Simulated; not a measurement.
Start of a relaxation of CuGa(Se,Te)2 alloy cell CuGaSeTe (chalcopyrite start), prepared with a machine-learned potential:

```yaml
crystal:
  lattice:
    - [5.87451, -0.00001, 0.00203]
    - [-0.00001, 5.87457, 0.00280]
    - [0.00404, 0.00557, 11.69196]
  atoms:
    - { symbol: Cu, position: [0.00084, 0.01937, 0.00589] }
    - { symbol: Cu, position: [0.50010, 0.50079, 0.48548] }
    - { symbol: Cu, position: [0.01065, 0.49116, 0.25391] }
    - { symbol: Cu, position: [0.51212, 0.01112, 0.75490] }
    - { symbol: Ga, position: [0.99934, 0.00045, 0.48211] }
    - { symbol: Ga, position: [0.50043, 0.47810, 0.00572] }
    - { symbol: Ga, position: [0.49034, 0.00963, 0.25525] }
    - { symbol: Ga, position: [0.98572, 0.48634, 0.75713] }
    - { symbol: Te, position: [0.26141, 0.24976, 0.61943] }
    - { symbol: Te, position: [0.76240, 0.75026, 0.13008] }
    - { symbol: Se, position: [0.74949, 0.23729, 0.88135] }
    - { symbol: Se, position: [0.25023, 0.74098, 0.36905] }
    - { symbol: Se, position: [0.24030, 0.25002, 0.13110] }
    - { symbol: Te, position: [0.73759, 0.75022, 0.61925] }
    - { symbol: Se, position: [0.74898, 0.26216, 0.36891] }
    - { symbol: Te, position: [0.25005, 0.76234, 0.88045] }
```

The numbers are results of PBE (plane waves to 420 eV, PAW), not measurements. No spin–orbit coupling. Its k-point mesh 4×4×2, Fermi–Dirac width 0.01 eV.

Held fixed: nothing of the cell; free forces relaxed under 0.03 eV/Å.

Task: What does it relax into, and how much energy is released?

Result: The energy falls by 0.043 eV, and the end has space group P1.

```yaml
crystal:
  lattice:
    - [5.88681, 0.00010, 0.00771]
    - [0.00010, 5.89029, 0.01122]
    - [0.01535, 0.02233, 11.70909]
  atoms:
    - { symbol: Cu, position: [0.00372, 0.02425, 0.00511] }
    - { symbol: Cu, position: [0.49779, 0.49885, 0.48320] }
    - { symbol: Cu, position: [0.01445, 0.48726, 0.25558] }
    - { symbol: Cu, position: [0.51094, 0.01417, 0.75612] }
    - { symbol: Ga, position: [0.99714, 0.99439, 0.48883] }
    - { symbol: Ga, position: [0.50105, 0.48329, 0.00469] }
    - { symbol: Ga, position: [0.49282, 0.00460, 0.25315] }
    - { symbol: Ga, position: [0.98455, 0.49280, 0.75325] }
    - { symbol: Te, position: [0.25910, 0.25060, 0.62038] }
    - { symbol: Te, position: [0.76744, 0.74854, 0.12917] }
    - { symbol: Se, position: [0.75024, 0.24178, 0.88050] }
    - { symbol: Se, position: [0.24844, 0.74684, 0.37005] }
    - { symbol: Se, position: [0.24766, 0.24995, 0.13036] }
    - { symbol: Te, position: [0.72614, 0.74912, 0.62044] }
    - { symbol: Se, position: [0.75014, 0.25287, 0.37020] }
    - { symbol: Te, position: [0.24840, 0.76067, 0.87897] }
```
